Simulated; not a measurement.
A periodic model of molten Si30N41Al: The frame is taken from the liquid, at a set temperature of 3300 K (mean kinetic temperature of the stretch 3633 K), run with the CHGNet potential and a short-range wall. N atoms were pushed apart under 1.9 Å during the dynamics, to hinder bonds among them. The volume is set by the preparation, not predicted. It is a model cell: composition and starting density were chosen by hand, and all elements were melted together. Levels lie close to the Fermi energy in this frame, and no moments were tried. The stretch lasted under a few ps.

```xyz
72
Lattice="9.3184 0.0000 0.0000 0.0000 9.3184 0.0000 0.0000 0.0000 9.3184" Properties=species:S:1:pos:R:3 pbc="T T T"
Si     7.3684     4.0600     4.2110
Si     0.6857     7.0471     8.7048
Si     6.3602     1.0331     7.9246
Si     2.0539     8.2952     5.9516
Si     8.9885     1.9031     2.4512
Si     1.3557     3.5467     4.4181
Si     5.1781     4.1098     0.3904
Si     6.8247     8.0682     5.2913
Si     6.7453     7.8510     0.7213
Si     2.5742     4.3321     8.7917
Si     5.5617     0.2998     2.9343
Si     4.0298     0.7883     4.2811
Si     0.2375     0.2385     4.4196
Si     4.4477     4.2836     3.4243
Si     2.1146     8.8184     2.8705
Si     3.6876     7.2850     1.7358
Si     3.1869     1.9907     1.7286
Si     7.8432     2.3935     6.3016
Si     6.5234     6.2244     3.0537
Si     2.8401     5.2066     6.5555
Si     4.3751     7.3211     7.3246
Si     7.0045     2.5124     1.0578
Si     8.3666     4.8511     8.2782
Si     0.8292     1.8056     0.1427
Si     2.3463     5.5341     4.0451
Si     2.3752     1.5822     7.2828
Si     1.1143     4.0987     1.7305
Si     9.2738     8.2043     1.7564
Si     2.7120     9.1955     8.5388
Si     7.4879     8.2128     7.3957
N      4.9473     6.3237     2.3411
N      7.1506     3.7537     6.0021
N      5.5829     0.2373     4.7137
N      0.6267     2.5642     1.4655
N      9.1270     3.4940     3.6836
N      4.8551     2.2971     0.5267
N      0.6256     2.2380     7.0504
N      2.1832     6.1729     7.7994
N      9.0692     2.8894     7.9617
N      7.4185     0.5539     6.8136
N      3.8664     4.8517     4.9296
N      2.3433     0.6187     1.2256
N      7.8912     1.7207     8.9583
N      6.4562     9.2270     1.4685
N      2.8503     6.8915     6.0756
N      1.7235     9.2174     7.3308
N      0.6494     8.6661     0.1179
N      8.5784     1.8559     4.6706
N      2.2547     0.1286     4.8055
N      6.1622     4.0844     2.8241
N      3.6118     4.7711     1.0921
N      4.4593     1.7600     2.9179
N      6.3550     8.4669     8.4998
N      3.9613     8.6741     2.8320
N      2.5297     2.5039     9.1630
N      0.1366     4.7830     0.2417
N      3.5545     7.7991     0.0755
N      7.1807     6.3583     4.7050
N      0.2794     0.3526     2.7001
N      3.9802     1.4372     6.3251
N      3.2799     3.8886     7.2181
N      1.2780     5.1156     5.3936
N      6.8264     3.9409     9.2873
N      4.6095     0.3704     7.5427
N      5.8641     7.4656     6.5590
N      8.2932     6.5784     7.8727
N      8.4062     8.7159     5.2166
N      7.9172     6.9209     1.9207
N      2.1869     4.2056     3.0296
N      1.8598     7.0557     2.6030
N      6.7521     2.1463     2.5934
Al     9.2717     6.6559     5.6457
```

These are PBE, scalar-relativistic without spin-orbit coupling (plane waves to 420 eV, PAW) values and carry that method's errors. Sampling: the zone centre alone; Fermi-Dirac width 0.1 eV; no spin polarisation. One k-point is coarse where levels lie close to the Fermi energy, as here: forces can move by some tenths of an eV/Å on a denser mesh.

Q: What static pressure (without the ions' kinetic part) does the frame have on this sampling and cutoff?

A: 47.5 kbar

Q: Predict the force on each atom.

A: 
```tsv
atom	Fx	Fy	Fz
Si1	-0.05	-1.12	1.27
Si2	0.70	-2.55	-0.91
Si3	-3.80	-0.27	5.84
Si4	-2.70	-2.09	0.39
Si5	-8.63	0.90	8.21
Si6	-0.98	-3.73	3.96
Si7	-2.41	-3.08	0.38
Si8	-4.02	0.81	-3.40
Si9	0.47	-0.56	0.83
Si10	1.58	-0.14	0.11
Si11	4.23	-0.02	-4.81
Si12	-3.34	0.15	6.87
Si13	-1.34	3.63	3.05
Si14	0.73	0.44	-0.88
Si15	3.57	0.86	-1.25
Si16	0.03	-0.12	-0.90
Si17	4.25	0.89	-4.38
Si18	4.94	-6.80	-0.33
Si19	0.74	0.03	-1.03
Si20	-1.98	3.55	-5.45
Si21	-0.05	1.32	1.00
Si22	-2.34	-0.56	-6.21
Si23	-2.48	-3.01	1.40
Si24	1.78	-3.73	-7.03
Si25	2.35	5.31	0.82
Si26	0.82	5.73	-2.57
Si27	-2.25	4.16	-2.78
Si28	-1.22	-2.72	-2.06
Si29	6.64	-3.89	10.66
Si30	1.18	-1.98	0.29
N31	1.88	0.00	0.85
N32	-1.70	4.48	-2.82
N33	2.81	-2.43	-1.89
N34	1.54	3.93	1.53
N35	-2.93	0.95	-1.98
N36	1.90	2.82	-0.01
N37	-1.06	1.14	-0.14
N38	-3.99	-1.03	6.79
N39	1.78	-0.95	-1.25
N40	1.34	1.70	-2.23
N41	-1.05	0.47	-2.63
N42	-1.25	-1.48	0.45
N43	-1.04	-0.93	2.40
N44	-1.70	1.83	4.74
N45	5.39	2.25	-2.41
N46	-1.53	-0.04	-3.54
N47	-2.19	-3.29	1.36
N48	1.31	-3.00	-0.02
N49	-1.33	1.58	-5.59
N50	0.80	4.21	3.72
N51	0.26	0.21	-2.93
N52	-2.28	1.96	2.44
N53	0.36	0.35	4.58
N54	-1.16	-0.02	0.51
N55	-3.03	0.30	-0.62
N56	4.17	2.17	2.72
N57	0.21	0.60	-1.54
N58	1.04	-0.67	-2.08
N59	0.33	-3.60	0.78
N60	-1.22	-1.28	0.99
N61	0.82	-3.83	4.46
N62	-0.99	0.04	-1.00
N63	1.00	2.88	-0.59
N64	-3.31	1.67	-2.05
N65	0.90	-0.89	-1.99
N66	2.54	1.42	-1.38
N67	0.63	-4.04	-0.80
N68	-0.85	1.27	-1.41
N69	0.92	-0.11	-1.48
N70	0.31	0.74	0.64
N71	4.30	-2.93	2.83
Al72	-0.38	0.16	-0.50
```
(forces in eV/Å)
